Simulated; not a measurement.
Band structure of SrBrF (P1, 6 atoms in the cell).

```yaml
crystal:
  lattice:
    - [4.22393, 0.00000, 0.00000]
    - [0.00000, 4.22393, 0.00000]
    - [0.00000, 0.00000, 7.38159]
  atoms:
    - { symbol: Sr, position: [0.98546, 0.49839, 0.81023] }
    - { symbol: Sr, position: [0.47401, 0.99358, 0.18937] }
    - { symbol: Br, position: [0.50659, 0.98592, 0.64635] }
    - { symbol: Br, position: [0.01418, 0.51099, 0.35387] }
    - { symbol: F, position: [0.51397, 0.50476, 0.99537] }
    - { symbol: F, position: [0.00579, 0.00636, 0.00481] }
```

Method of the run: LDA (PW92), PAW files made with PBE (plane waves).

Settings: kpoints.mp_grid.grid = 4 4 2; hamiltonian.xc = lda; hamiltonian.pseudopotentials = {kind: paw} (the program's default PAW files); scf.occupations.method = fixed; kpoints.band_path.npoints = 8.

The starting cell comes from a database of computed structures (which also holds hypothetical and non-ambient phases and stackings), without a prior relaxation at this level. Its atoms were displaced at random from the sites of space group no. 129.

Question: Predict the gap along the standard path and the places of the band edges.

Answer: The gap along the path is 4.77 eV, direct at Γ to within 0.01 eV.

Levels in eV from the top of the valence band on the path, bands 21 to 28:
| point | 21 | 22 | 23 | 24 | 25 | 26 | 27 | 28 |
|---|---|---|---|---|---|---|---|---|
| Γ | -1.03 | -0.18 | -0.03 | 0.00 | 4.77 | 4.94 | 5.90 | 6.55 |
| X | -0.73 | -0.61 | -0.40 | -0.29 | 5.91 | 5.94 | 6.56 | 6.64 |
| M | -0.90 | -0.86 | -0.59 | -0.56 | 6.44 | 6.45 | 7.42 | 7.43 |
| Z | -0.95 | -0.76 | -0.07 | -0.06 | 5.55 | 5.67 | 5.98 | 6.71 |
| R | -0.71 | -0.61 | -0.27 | -0.17 | 6.02 | 6.06 | 7.06 | 7.18 |
| A | -0.83 | -0.79 | -0.66 | -0.62 | 6.97 | 7.00 | 7.49 | 7.51 |

Keys are those of the program.
